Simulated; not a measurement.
ZrS3 (P2₁/m, No. 11, 8 atoms in the cell; start mp-9921) was calculated with r²SCAN (plane waves, PAW).

Settings: plane-wave cutoff 560 eV, 8×10×4 k mesh (along the axes of the cell as run), Fermi–Dirac smearing 0.01 eV, scalar-relativistic PAW data made under PBE.

Cell (relaxed at this level):

ZrS₃ has the monoclinic space group P2₁/m (No. 11), Pearson symbol mP8. Conventional cell: a = 5.1855 Å, b = 3.6496 Å, c = 9.2441 Å, α = γ = 90.00°, β = 97.43°. Zr on 2e has 8 S at 2.610–2.744 Å. S1 on 2e sees 1 S at 2.067 Å and 2 Zr at 2.620 Å (trigonal pyramidal). S2 on 2e is surrounded by 2 Zr at 2.610 Å and 2 Zr at 2.744 Å. S3 on 2e is surrounded by 1 S at 2.067 Å and 2 Zr at 2.619 Å (trigonal pyramidal). (Neighbours: up to the widest gap in distance over summed covalent radii, below 1.35, at either atom; cation-cation and far metal-metal contacts left out.)

Estimate the band gap, smallest direct gap on the k points sampled and Γ–Γ gap that the calculation returns.


band gap: 1.49 eV
smallest direct gap on the k points sampled: 1.53 eV
Γ–Γ gap: 1.59 eV

Note: the cell has widely spaced layers and the level no dispersion term, so their spacing and the moduli can rest on weak binding.

Spin–orbit coupling is not included.

Computed values are for the static lattice.

Cost on a shared machine: very roughly 110 core-seconds.

A start named mp-… is a Materials Project structure, which need not be a measured phase.
